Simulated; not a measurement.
## fcc Al (1 1 1) on wurtzite BeO (0 0 1) (film strained to the substrate, faces as cut)

A periodic stack without vacuum, fcc Al (1 1 1) on wurtzite BeO (0 0 1) (film strained to the substrate, faces as cut): substrate slab Be6O6, film Al4, surface cells [[0, 1], [-1, 0]] and [[0, -1], [1, -1]], film strained by -5.1 and -5.1 %, faces O/Be and Al/Al as cut (like faces can put a slab off its formula).

The start was prepared with a machine-learned potential, and the result is one local minimum, with the in-plane cell held and forces under 0.04 eV/Å; the film can end far from its bulk form.

Computed with PBE (plane waves to 420 eV, PAW). Scalar-relativistic, without spin–orbit coupling; the runs are not spin-polarised; PBE gaps are too small against experiment. Its k-point mesh 13×13×1, Fermi–Dirac width 0.05 eV.

```
Quantity                                                                                                                Result
-------------------------------------------------------------------------------  ---------------------------------------------
interface area                                                                                                          6.4 Å²
period                                                                                                                 23.52 Å
gaps between the outermost planes at the two interfaces                                                        2.47 and 2.02 Å
Al–O contacts across the interfaces within 1.22 times the sum of covalent radii                                 1, mean 2.02 Å
estimate of the barrier                                                          withheld, since the two interfaces are unlike
slope of the mean potential energy in the substrate                                                             -6.1 MV/cm × e
```

```xyz
16
Lattice="2.7113 0.0005 0.0529 1.3560 2.3484 -0.0187 -0.5495 -1.0469 23.5341" Properties=species:S:1:pos:R:3 pbc="T T T"
Be     1.6130     0.5185     1.7005
Be     2.9259     1.3437     3.9145
O      1.5803     0.5507     3.3781
O      2.9790     1.2914     1.1926
Be     1.5279     0.6028     6.1041
Be     2.8416     1.4278     8.3163
O      1.4959     0.6348     7.7799
O      2.8938     1.3757     5.5901
Be     1.4435     0.6871    10.5058
Be     2.7558     1.5131    12.7362
O      1.4105     0.7198    12.1885
O      2.8094     1.4600     9.9928
Al     2.6834     0.0149    15.2308
Al     1.2629     0.8564    17.6533
Al     1.1900    -0.6433    20.1519
Al     2.4714     0.2042    22.7083
```
